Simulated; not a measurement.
System: interstitial Ge in rhombohedral GeTe (charge state +2). Level of theory: PBE, PAW (plane waves to 420 eV).

54-site cell at the relaxed PBE lattice, one k-point at (0.125, 0.250, 0.250), smearing 0.01 eV, spin-restricted, no finite-size correction. Static, classical nuclei. Spin-orbit coupling is left out. The charge state is imposed; whether it is stable for some Fermi level was not computed. Sites that were not tried may lie lower.

Barriers: single points on a 2×2×2 k-point mesh shifted by half a step along c at the bands' geometries (they differ from the bands' own by up to 0.08 eV, and are uncertain by about as much).

A. a concerted move, in which Ge travels most; the atom moves 2.62 Å along (-0.05, -0.11, 0.24) of the unit cell; the moving atom starts with neighbours Ge at 2.70; 2 Te at 2.75, Te at 2.76 Å and ends with Ge at 2.67, Ge at 2.88, Ge at 2.98, Ge at 3.13; Te at 2.82, 2 Te at 2.85, Te at 3.22 Å; the start lies 0.38 eV above the lowest site run; saddle order not checked.
B. a concerted move, in which Ge travels most; the atom moves 3.01 Å along (0.30, -0.39, 0.15) of the unit cell; the moving atom starts with neighbours 2 Ge at 2.70, Ge at 2.79; Te at 2.63, Te at 2.95, Te at 3.04, Te at 3.37 Å and ends with Ge at 2.62, Ge at 2.83, Ge at 3.12, Ge at 3.16; Te at 2.78, Te at 2.86, Te at 2.88, Te at 3.24 Å; the start lies 0.38 eV above the lowest site run; saddle order not checked.

### Question
Put the candidates in order of forward barrier, lowest first, for PBE, PAW.

### Answer
A (0.26 eV), B (0.45 eV)
